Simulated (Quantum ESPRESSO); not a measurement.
**Quantum ESPRESSO run on LaMg6Al (Amm2, 8 atoms in the cell): self-consistent single point**

Method of the run: LDA (PZ), GBRV 1.5 ultrasoft (LDA) pseudopotentials (plane waves; Quantum ESPRESSO).

The input file:

```fortran
&CONTROL
 calculation = 'scf'
 prefix = 'lamg6al'
 outdir = './tmp'
 pseudo_dir = './'
 tprnfor = .true.
 tstress = .true.
/
&SYSTEM
 ibrav = 0
 nat = 8
 ntyp = 3
 ecutwfc = 40
 ecutrho = 200
 occupations = 'smearing'
 smearing = 'marzari-vanderbilt'
 degauss = 0.0147
/
&ELECTRONS
 conv_thr = 1.0e-11
/
ATOMIC_SPECIES
La   138.9055  la_lda_v1.uspp.F.UPF
Mg    24.3050  mg_lda_v1.4.uspp.F.UPF
Al    26.9815  al_lda_v1.uspp.F.UPF
ATOMIC_POSITIONS {angstrom}
La    2.5325450000    0.0000000000    7.7948948730
Mg    0.0000000000   -1.7630911282    6.6929266435
Mg    0.0000000000    1.7630911282    6.6929266435
Mg    0.0000000000    0.0000000000    3.8496565220
Mg    2.5325450000   -1.7352926852    4.8504885305
Mg    2.5325450000    1.7352926852    4.8504885305
Mg    2.5325450000    0.0000000000    1.8937005225
Al    0.0000000000    0.0000000000    9.6616334510
K_POINTS {automatic}
4 3 3  0 0 0
CELL_PARAMETERS {bohr}
   9.5716328966     0.0000000000     0.0000000000
   0.0000000000     6.3290896339    10.9336246550
   0.0000000000    -6.3290896339    10.9336246550
```

Output, abridged:

```
     Message from routine setup:
     using ibrav=0 with symmetry is DISCOURAGED, use correct ibrav instead
     G-vector sticks info
     --------------------
     sticks:   dense  smooth     PW     G-vecs:    dense   smooth      PW
     Sum        1927    1541    447                63359    45247    7003

     bravais-lattice index     =            0
     lattice parameter (alat)  =       9.5716  a.u.
     unit-cell volume          =    1324.7119 (a.u.)^3
     number of atoms/cell      =            8
     number of atomic types    =            3
     number of electrons       =        74.00
     number of Kohn-Sham states=           44
     kinetic-energy cutoff     =      40.0000  Ry
     charge density cutoff     =     200.0000  Ry
     scf convergence threshold =      1.0E-11
     mixing beta               =       0.7000
     number of iterations used =            8  plain     mixing
     Exchange-correlation= SLA  PZ   NOGX NOGC
                           (   1   1   0   0   0   0   0)

     crystal axes: (cart. coord. in units of alat)
               a(1) = (   1.000000   0.000000   0.000000 )
               a(2) = (   0.000000   0.661234   1.142295 )
               a(3) = (   0.000000  -0.661234   1.142295 )

     reciprocal axes: (cart. coord. in units 2 pi/alat)
               b(1) = (  1.000000  0.000000 -0.000000 )
               b(2) = ( -0.000000  0.756162  0.437715 )
               b(3) = (  0.000000 -0.756162  0.437715 )

     ./la_lda_v1.uspp.F.UPF
     Pseudo is Ultrasoft + core correction, Zval = 11.0
     Using radial grid of  995 points,  8 beta functions with:
     Q(r) pseudized with  8 coefficients,  rinner =    1.700   1.700   1.700
                                                       1.700   1.700   1.700
                                                       1.700

     ./mg_lda_v1.4.uspp.F.UPF
     Pseudo is Ultrasoft, Zval = 10.0
     Using radial grid of  821 points,  7 beta functions with:
     Q(r) pseudized with  8 coefficients,  rinner =    1.200   1.200   1.200
                                                       1.200   1.200

     ./al_lda_v1.uspp.F.UPF
     Pseudo is Ultrasoft + core correction, Zval =  3.0
     Using radial grid of  893 points,  3 beta functions with:
     Q(r) pseudized with  8 coefficients,  rinner =    0.900   0.900   0.900
                                                       0.900   0.900

     atomic species   valence    mass     pseudopotential
     La               11.00   138.90550     La( 1.00)
     Mg               10.00    24.30500     Mg( 1.00)
     Al                3.00    26.98150     Al( 1.00)

      4 Sym. Ops. (no inversion) found

   Cartesian axes

     site n.     atom                  positions (alat units)
         1        La     tau(   1) = (   0.5000000   0.0000000   1.5389450  )
         2        Mg     tau(   2) = (   0.0000000  -0.3480868   1.3213836  )
         3        Mg     tau(   3) = (   0.0000000   0.3480868   1.3213836  )
         4        Mg     tau(   4) = (   0.0000000   0.0000000   0.7600371  )
         5        Mg     tau(   5) = (   0.5000000  -0.3425986   0.9576313  )
         6        Mg     tau(   6) = (   0.5000000   0.3425986   0.9576313  )
         7        Mg     tau(   7) = (   0.5000000   0.0000000   0.3738730  )
         8        Al     tau(   8) = (   0.0000000   0.0000000   1.9074949  )

     number of k points=    12  Marzari-Vanderbilt smearing, width (Ry)=  0.0147
                       cart. coord. in units 2pi/alat
        k(    1) = (   0.0000000   0.0000000   0.0000000), wk =   0.0555556
        k(    2) = (   0.0000000  -0.2520540   0.1459052), wk =   0.2222222
        k(    3) = (   0.0000000   0.0000000   0.2918103), wk =   0.1111111
   [... 9 lines left out ...]

     Dense  grid:    63359 G-vectors     FFT dimensions: (  45,  60,  60)

     Smooth grid:    45247 G-vectors     FFT dimensions: (  40,  54,  54)

     Initial potential from superposition of free atoms

     starting charge      72.1679, renormalised to      74.0000

     negative rho (up, down):  8.609E-02 0.000E+00

     Self-consistent Calculation

     iteration #  1     ecut=    40.00 Ry     beta= 0.70
     Davidson diagonalization with overlap
     ethr =  1.00E-02,  avg # of iterations =  3.8

     negative rho (up, down):  4.492E-02 0.000E+00

     total energy              =    -858.21703474 Ry
     estimated scf accuracy    <       1.74762458 Ry

     iteration #  2     ecut=    40.00 Ry     beta= 0.70
     Davidson diagonalization with overlap
     ethr =  2.36E-03,  avg # of iterations =  6.2

     negative rho (up, down):  5.287E-02 0.000E+00

     total energy              =    -858.63023681 Ry
     estimated scf accuracy    <       4.17252040 Ry

     iteration #  3     ecut=    40.00 Ry     beta= 0.70
     Davidson diagonalization with overlap
     ethr =  2.36E-03,  avg # of iterations =  3.7

     negative rho (up, down):  6.307E-02 0.000E+00

     total energy              =    -859.17198654 Ry
     estimated scf accuracy    <       0.11284016 Ry

   [... 11 blocks of this kind left out ...]

     iteration # 15     ecut=    40.00 Ry     beta= 0.70
     Davidson diagonalization with overlap
     ethr =  1.27E-13,  avg # of iterations =  2.9

     negative rho (up, down):  6.391E-02 0.000E+00

     total energy              =    -859.21114744 Ry
     estimated scf accuracy    <          1.5E-11 Ry

     iteration # 16     ecut=    40.00 Ry     beta= 0.70
     Davidson diagonalization with overlap
     ethr =  1.00E-13,  avg # of iterations =  3.8

     negative rho (up, down):  6.391E-02 0.000E+00

     End of self-consistent calculation

          k = 0.0000 0.0000 0.0000 (  5641 PWs)   bands (ev):

   -69.4191 -68.9971 -68.9965 -68.9813 -68.9806 -68.8659 -36.8509 -36.8489
   -36.8460 -36.4449 -36.4379 -36.4300 -36.4296 -36.4285 -36.4272 -36.4252
   -36.4173 -36.4135 -36.4128 -36.4113 -36.4108 -36.3089 -36.3002 -36.2965
   -26.4951 -10.2207 -10.1969 -10.1948  -0.5692   2.7615   3.2732   3.6113
     3.8250   4.5706   4.8300   5.1176   5.9121   6.2522   6.7410   7.9005
     7.9074   7.9681   7.9928   8.0016

          k = 0.0000-0.2521 0.1459 (  5673 PWs)   bands (ev):

   -69.4191 -68.9970 -68.9966 -68.9812 -68.9807 -68.8659 -36.8508 -36.8489
   -36.8459 -36.4433 -36.4390 -36.4295 -36.4293 -36.4287 -36.4264 -36.4255
   -36.4186 -36.4132 -36.4126 -36.4115 -36.4115 -36.3090 -36.3003 -36.2965
   -26.4949 -10.2259 -10.1977 -10.1967  -0.0925   1.4744   2.7878   3.2405
     4.8350   5.0988   5.2346   6.0276   6.0336   6.6049   6.6762   6.9930
     7.2939   7.9694   7.9742   8.1360

   [... 10 blocks of this kind left out ...]

     the Fermi energy is     6.1818 ev

!    total energy              =    -859.21114744 Ry
     estimated scf accuracy    <          5.3E-13 Ry
     smearing contrib. (-TS)   =       0.00007558 Ry
     internal energy E=F+TS    =    -859.21122302 Ry

     The total energy is F=E-TS. E is the sum of the following terms:
     one-electron contribution =    -658.62182665 Ry
     hartree contribution      =     321.00295017 Ry
     xc contribution           =    -151.36091531 Ry
     ewald contribution        =    -370.23143123 Ry

     convergence has been achieved in  16 iterations

     negative rho (up, down):  6.391E-02 0.000E+00

     Forces acting on atoms (cartesian axes, Ry/au):

     atom    1 type  1   force =     0.00000000    0.00000000    0.00125895
     atom    2 type  2   force =     0.00000000   -0.00231867   -0.00211503
     atom    3 type  2   force =     0.00000000    0.00231867   -0.00211503
     atom    4 type  2   force =     0.00000000    0.00000000   -0.00176060
     atom    5 type  2   force =     0.00000000   -0.00269346    0.00103719
     atom    6 type  2   force =     0.00000000    0.00269346    0.00103719
     atom    7 type  2   force =     0.00000000    0.00000000    0.00024121
     atom    8 type  3   force =     0.00000000    0.00000000    0.00241613

     Total force =     0.006851     Total SCF correction =     0.000002

     negative rho (up, down):  6.391E-02 0.000E+00
          total   stress  (Ry/bohr**3)                   (kbar)     P=      -19.43
  -0.00017386   0.00000000   0.00000000          -25.58        0.00        0.00
   0.00000000  -0.00010818   0.00000000            0.00      -15.91        0.00
   0.00000000  -0.00000000  -0.00011415            0.00       -0.00      -16.79

   JOB DONE.
```

The run converged in 16 iterations.

The starting cell comes from a database of computed structures (which also holds hypothetical and non-ambient phases and stackings), without a prior relaxation at this level.

Cost on one core of a shared machine: roughly 3 min.
